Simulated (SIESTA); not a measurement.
Input and output of a self-consistent single point for ZnS (P6_3mc, 8 atoms in the cell) (SIESTA).

Level of theory: SIESTA with GGA PBEsol, numerical atomic orbitals DZP, PseudoDojo PBEsol standard norm-conserving potentials (rewritten from UPF to PSML).

```xyz
8
Lattice="3.8082 0.0000 0.0000 -1.9041 3.2980 0.0000 0.0000 0.0000 12.4501" Properties=species:S:1:pos:R:3 pbc="T T T"
Zn     1.9041     1.0993     9.3367
Zn     0.0000     2.1987     3.1117
Zn     0.0000     0.0000     6.2251
Zn     0.0000     0.0000     0.0000
S      1.9041     1.0993    11.6748
S      0.0000     2.1987     5.4498
S      0.0000     0.0000     8.5575
S      0.0000     0.0000     2.3324
```

Reference input (self-consistent single point, DFT, GGA PBE, numerical atomic orbitals DZP, PseudoDojo PBE standard norm-conserving potentials (rewritten from UPF to PSML)): XC.functional = GGA; XC.authors = PBE; potentials = PseudoDojo PBE standard; PAO.BasisSize = DZP; PAO.EnergyShift = 0.005 Ry; MeshCutoff = 350 Ry; kgrid.MonkhorstPack = 7 7 2; OccupationFunction = FD; ElectronicTemperature = 10 K; MaxSCFIterations = 150; SCF.Mixer.Method = Broyden; SCF.Mixer.Weight = 0.1. This run's input differs from it in these lines:

```diff
@@ -1,2 +1,2 @@
-# files in the folder: Zn.psml S.psml (PseudoDojo PBE standard)
+# files in the folder: Zn.psml S.psml (PseudoDojo PBEsol standard)
 SystemName  ZnS
@@ -29,3 +29,3 @@
 XC.functional                GGA
-XC.authors                   PBE
+XC.authors                   PBEsol
 PAO.BasisSize                DZP
```

The program printed (abridged):

```
        iscf     Eharris(eV)        E_KS(eV)     FreeEng(eV)     dDmax    Ef(eV) dHmax(eV)
   scf:    1   -23769.836144   -23881.574521   -23881.574521  1.112962 -0.953221 30.018983
   scf:    2   -23947.310671   -23917.395801   -23917.395801  0.212978 -1.382436 18.956930
   scf:    3   -23948.894573   -23936.557713   -23936.557713  0.385697 -1.829365  5.324520
   scf:    4   -23938.291438   -23937.505752   -23937.505752  0.070649 -2.209032  3.030337
   scf:    5   -23937.792590   -23937.653740   -23937.653740  0.017751 -2.375367  2.367609
   [... 6 lines left out ...]
   scf:   12   -23937.899646   -23937.899645   -23937.899645  0.000172 -2.919647  0.001639
   scf:   13   -23937.899646   -23937.899645   -23937.899645  0.000062 -2.919912  0.001297
   scf:   14   -23937.899646   -23937.899646   -23937.899646  0.000042 -2.920071  0.001149
   scf:   15   -23937.899646   -23937.899646   -23937.899646  0.000032 -2.920196  0.000988
SCF Convergence by DM+H criterion
max |DM_out - DM_in|         :     0.0000315383
max |H_out - H_in|      (eV) :     0.0009877984
SCF cycle converged after 15 iterations

Using DM_out to compute the final energy and forces

siesta: E_KS(eV) =           -23937.8996

siesta: E_KS - E_eggbox =    -23937.8996

siesta: Atomic forces (eV/Ang):
     1    0.000173   -0.000100   -0.005390
     2   -0.000173    0.000100   -0.005390
     3    0.000183   -0.000106   -0.006905
     4   -0.000183    0.000107   -0.006905
     5    0.000177   -0.000103   -0.009025
     6   -0.000177    0.000103   -0.009025
     7   -0.000181    0.000106    0.018801
     8    0.000181   -0.000106    0.018801
   Tot   -0.000000    0.000000   -0.005037
   Max    0.018801
   Res    0.006531    sqrt( Sum f_i^2 / 3N )
   Max    0.018801    constrained

   [... lines left out ...]
siesta: FreeEng =    -23937.899646
   [... lines left out ...]
siesta:    -0.000569    0.000143    0.000000
siesta:     0.000143   -0.000404   -0.000000
siesta:     0.000000   -0.000000   -0.000550

siesta: Cell volume =        156.365333 Ang**3

siesta: Pressure (static):
siesta:                Solid            Molecule  Units
siesta:           0.00000553          0.00000622  Ry/Bohr**3
siesta:           0.00050754          0.00057065  eV/Ang**3
siesta:           0.81316962          0.91427579  kBar
```

The run converged in 15 iterations. Against the reference run the pressure goes from 3.59 to 0.08 GPa, the largest force stays at 0.019 eV/Å and the gap on the mesh goes from 2.764 to 2.619 eV.

The starting cell comes from a database of computed structures (which also holds hypothetical and non-ambient phases and stackings), without a prior relaxation at this level. Its lattice was rescaled by a random factor within 2.5 % of one. Values carry the incompleteness of an atom-centred basis.
